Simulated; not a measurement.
Starting structure for a constructed model of the (111) surface of fcc Cu, (√3x√3)R30° surface alloy, Ga on one Cu site of the top plane (bottom of the slab: a bare face, its two planes held).

```xyz
18
Lattice="3.8502 2.2229 0.0000 -3.8502 2.2229 0.0000 0.0000 0.0000 26.5000" Properties=species:S:1:pos:R:3 pbc="T T T"
Cu    -2.5668     1.4819     8.0205
Cu     0.0000     1.4819     8.0205
Cu     2.5668     1.4819     8.0205
Cu    -1.2834     0.7410    10.1163
Cu     1.2834     0.7410    10.1163
Cu     0.0000     2.9639    10.1163
Cu     0.0000     0.0000    12.2121
Cu    -1.2834     2.2229    12.2121
Cu     1.2834     2.2229    12.2121
Cu    -2.5668     1.4819    14.3079
Cu     0.0000     1.4819    14.3079
Cu     2.5668     1.4819    14.3079
Cu    -1.2834     0.7410    16.4037
Cu     1.2834     0.7410    16.4037
Cu     0.0000     2.9639    16.4037
Ga     0.0000     0.0000    18.4795
Cu    -1.2834     2.2229    18.4795
Cu     1.2834     2.2229    18.4795
```

Computed with PBE (plane waves to 420 eV, PAW).

Slab: 18 atoms, 10.5 Å thick at the start with caps and adatoms (thin: gaps and levels are the slab's own); k 10x10x1, smearing 0.1 eV, dipole-corrected; 6 atoms held, the rest relaxed; held to the start's symmetry, so lower structures may exist; no spin, no spin-orbit, no U. Held atoms (counted from 1): 1, 2, 3, 4, 5, 6.

Which atoms move most when this structure relaxes, how far, and what energy is gained?

the energy falls by 0.074 eV. It is one candidate, not shown to be the stable structure of the face. Moves over a fifth of the largest (Å, atoms counted from 1):

```tsv
atom	Δx	Δy	Δz
Ga16	0.00	0.00	0.20
```

Path of the relaxation:

```csv
step,E − E_final (eV),largest force component (eV/Å)
1,0.074,0.693
2,0.035,0.453
3,0.002,0.096
4,0.000,0.004
5,0.000,0.004
```
